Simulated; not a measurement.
# Effect of tensor shear ε_xy = +1.43 % on SrCl2

The reference is SrCl2 in the fluorite structure (space group Fm-3m, No. 225; a = 7.0410 Å). Axes: x, y, z lie along the cube axes.

The change: tensor shear ε_xy = +1.43 % (engineering shear γ = 0.0286); the atoms relax in the strained cell.

Computed with DFT with PBE, PAW potentials and a 420 eV plane-wave cutoff, no spin-orbit coupling. Γ-centred 8×8×8 mesh, Fermi–Dirac width 0.05 eV.

```tsv
quantity	base	changed	shift
space group	Fm-3m (No. 225)	Immm (No. 71)	–
shortest interatomic distance	3.049 Å	3.028 Å	-0.021 Å
energy relative to the base (free energy F)	0 meV/atom	+0.6 meV/atom	+0.6 meV/atom
band gap	5.24 eV	5.24 eV	0.00 eV
gap character	–	indirect, X → Γ	–
smallest direct gap	5.52 eV	5.52 eV	0.00 eV
electron mass	0.38 mₑ (at Γ)	0.38 mₑ (at Γ)	–
largest internal atomic displacement	–	0.014 Å	–
stress (xx, yy, zz, yz, xz, xy; compression positive)	–	(0.02, 0.02, 0.02, 0.00, 0.00, -0.25) GPa	–
```

Cost of the whole job for the changed cell (relaxation, final SCF and bands): about 40 core-seconds (a rough figure).

Effective masses come from finite differences of ±0.01 Å⁻¹. Whether these cells are dynamically stable was not tested. Labels are those of the standard path for the cell's own space group.
